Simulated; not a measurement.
A run: Mg2Ge with a change (biaxial strain +0.83 %, plane normal [111], relaxed out of plane); plane-wave PAW DFT at the PBE level (420 eV), no spin-orbit coupling.

Input:

Input:
```yaml
crystal:
  lattice:
    - [4.578194879, 0, 0]
    - [2.2890974395, 3.9648330687, 0]
    - [2.2890974395, -1.3216110229, 3.6919244586]
  atoms:
    - { symbol: Mg, position: [0.5, 0.25, 0.75] }
    - { symbol: Mg, position: [0.5, 0.75, 0.25] }
    - { symbol: Ge, position: [0, 0, 0] }
basis: { ecutwfc: 420, ecutrho_ratio: 4, xc_grid: 2, fft_grid_basis: typed }
kpoints: { mp_grid: { grid: [9, 9, 9] } }
hamiltonian:
  xc: pbe
  dispersion: none
  pseudopotentials: { kind: paw }
scf: { occupations: { method: fermi_dirac, width: 0.05 } }
relax: { f_tol: 0.005, max_steps: 50, cell: { stress_tol: 0.01, fix: [a, b, gamma] } }
output: { forces: true, stress: true }
checkpoint: { write: state.ck, write_every: 1000 }
```

Output (explanatory and most iteration lines left out):

```
Relaxation: its limit of steps is 50 (relax.max_steps)
Pseudopotential: Mg, paw, valence charge 10
Pseudopotential: Ge, paw, valence charge 14
Crystal: 3 atoms, lattice volume = 67.015 Å³
Basis set: ecut = 420 eV, 1327 PW (Γ), exchange–correlation on 64×64×64 points (8 copies of the dense FFT grid, shifted against one another)
Bands: 21, of which v1, the nominal top of the filled ones, is band 17 counted from 1 (16 counted from 0)
Symmetry: 12 space group operations
Space group: R-3m (ITA 166), of the structure as read, at distance tolerance 4.1e-5 Å
k-points: 85 of 729
Functional: x = pbe(κ = 0.804, μ = 0.2195149727645171), c = pbe(β = 0.06672455060314922)
SCF iter   1: F=—  HF=-8143.420877 eV  |F-HF|=—  |Δ(HF+E_count)|=         —  Δρ=4.46e-3  dr2=3.58e-2  ethr=1.77e-3  ⟨swp⟩=6.0  Hψ=7942  notcnv=0
SCF iter   2: F=—  HF=-8143.411155 eV  |F-HF|=—  |Δ(HF+E_count)|=   9.72e-3  Δρ=1.34e-3  dr2=1.31e-3  ethr=1.05e-4  ⟨swp⟩=2.0  Hψ=3117  notcnv=0
SCF 1 converged in 6 iterations: F = -8143.411238 eV  dr2 = 7.32e-9
relax step   1: F+E_penalty+E_count = -8143.41123837 eV  Δ(F+E_penalty+E_count) = +0.000e0 eV  max|allowed force component| = 2.006e-2 eV/Å  Δτ_max = 0.0000 Å  P = -0.589 GPa  Ω = 67.015 Å³  fix = [a, b, gamma]  reactions: a -0.935, b -0.935 GPa  (6 SCF iters, dr2 threshold 1.00e-7 eV, accepted)
[... steps on the carried basis left out ...]
relax step   3: F+E_penalty+E_count = -8143.41132004 eV  Δ(F+E_penalty+E_count) = -2.587e-5 eV  max|allowed force component| = 2.564e-5 eV/Å  Δτ_max = 0.0021 Å  P = -0.619 GPa  Ω = 67.053 Å³  energy of the carried Pulay correction = -2.391e-6 eV  fix = [a, b, gamma]  reactions: a -0.934, b -0.934 GPa  (4 SCF iters, dr2 threshold 7.48e-9 eV, accepted)
Crystal: 3 atoms, lattice volume = 67.053 Å³
SCF iter   1: F=—  HF=-8143.411328 eV  |F-HF|=—  |Δ(HF+E_count)|=         —  Δρ=2.08e-6  dr2=1.73e-9  ethr=2.61e-8  ⟨swp⟩=3.6  Hψ=12946  notcnv=0
SCF iter   2: F=—  HF=-8143.411323 eV  |F-HF|=—  |Δ(HF+E_count)|=   5.16e-6  Δρ=9.64e-7  dr2=3.86e-10  ethr=5.10e-12  ⟨swp⟩=3.4  Hψ=4355  notcnv=0
SCF 4 converged in 4 iterations: F = -8143.411323 eV  dr2 = 5.65e-13
SCF converged after 4 iterations
Free energy (F): -8143.411323 eV
Internal energy: -8143.410647 eV  (E = F + TS)
E sigma→0 (E₀):  -8143.410985 eV
Entropy (-TS):   -0.000676 eV (-0.225 meV/atom)
Fermi energy:    6.738774 eV
--- Forces (eV/Å), atoms counted from 1 ---
  atom   1  Mg    -0.00000000    -0.00000000     0.00000653
  atom   2  Mg    -0.00000000     0.00000000    -0.00000653
  atom   3  Ge     0.00000000    -0.00000000     0.00000000
--- Stress (GPa, compression-positive) ---
       -0.933642      -0.000000      -0.000000
       -0.000000      -0.933642      -0.000000
       -0.000000      -0.000000       0.009617
  P = ⅓ Tr σ = -0.6192 GPa (-6.192 kbar)
--- Relaxed structure (3 steps of the walk, 3 accepted, 1 SCFs on fresh bases) ---
  cell:  # Å, volume = 67.0535 Å³
    - [4.578194879005875, -8.069648561072046e-62, -2.894339698190208e-34]
    - [2.2890974395029375, 3.964833068694912, 8.425572771456384e-20]
    - [2.2890974395029375, -1.321611022898304, 3.694044470818565]
  atoms:
    - { symbol: Mg, position: [0.4993645386271076, 0.2503177306864462, 0.7509531920593385] }
    - { symbol: Mg, position: [0.5006354613728926, 0.7496822693135538, 0.24904680794066145] }
    - { symbol: Ge, position: [1.5521863473446613e-35, 1.6866426998263983e-35, 5.161314428277259e-63] }
```

Whether these cells are dynamically stable was not tested. The cell was made from Mg2Ge in the anti-fluorite structure (space group Fm-3m, No. 225) by this change: biaxial strain +0.83 %, plane normal [111], relaxed out of plane.
